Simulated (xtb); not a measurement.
xtb 6.7.1, GFN2-xTB: Mn(F)(OMe)(OH2)2 (C[O][Mn](<-[OH2])(<-[OH2])[F]), charge 0, multiplicity 6, 13 atoms. The geometry is a generated start, not checked to be a minimum at this level.

- method: GFN2-xTB
- --acc: 1 (default)
- --etemp (K): 300 (default)
- detailed input (--input): none: ANC optimiser, Lindh (1995) Hessian, microcycle=20, maxdispl=1.0, hlow=0.01 (default)
- basis functions: 37
- valence electrons: 43

```xyz
13

Mn     0.2695     0.3246     0.7550
F      1.3113     1.7436     1.4050
O      0.6462    -0.8104    -0.6889
C      0.9894    -1.6396    -1.7117
H      1.9151    -2.1900    -1.4877
H      0.1952    -2.3806    -1.9018
H      1.1540    -1.0722    -2.6457
O     -1.1078     1.9481    -0.4629
H     -1.0881     1.6189    -1.3728
H     -0.4529     2.6609    -0.3973
O     -1.0359    -0.2951     2.6550
H     -1.9893    -0.2692     2.5283
H     -0.8068     0.3610     3.3255
```

Charge 0 and multiplicity 6 are set for this test and not shown to be the ground state. GFN-xTB has no spin term: --uhf 5 sets the occupations alone.

The structure is relaxed from this start with --opt LEVEL for the levels crude, sloppy, loose, lax, normal, tight, vtight, extreme, once each. Up to the end of the extreme run atoms move by at most 1.4 Å along an axis.

Problem. Which level is enough to come within 5 meV of the tightest end point?

Solution. tight: 94 cycles against 100, ending 0.014 meV above.

```
level    cycles  energy above the extreme run (meV)  gradient norm (eV/Å)
-------  ------  ----------------------------------  --------------------
crude         1                                  73                  0.19
sloppy        1                                  73                  0.19
loose         1                                  73                  0.19
lax          20                                  37                 0.098
normal       29                                  34                 0.041
tight        94                               0.014                 0.027
vtight       96                          under 0.01                 0.026
extreme     100                                   —                 0.025
```
